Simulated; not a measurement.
We consider AlB2-type AlB2, described by LDA (plane waves, PAW).

Settings: plane-wave cutoff 520 eV, 24×24×18 k mesh (along the axes of the cell as run), Fermi–Dirac smearing 0.05 eV, scalar-relativistic PAW data made under PBE.

Properties against volume:

Shape and atoms are relaxed at each volume.

```tsv
V (Å³/atom)	P (GPa)	c (Å)	a (Å)
7.920	8.50	3.171	2.941
8.085	4.04	3.201	2.958
8.250	0.00	3.231	2.974
8.415	-3.66	3.261	2.990
8.580	-6.98	3.291	3.005
```

Note: the bulk modulus comes from volumes at which shape and atoms were relaxed.
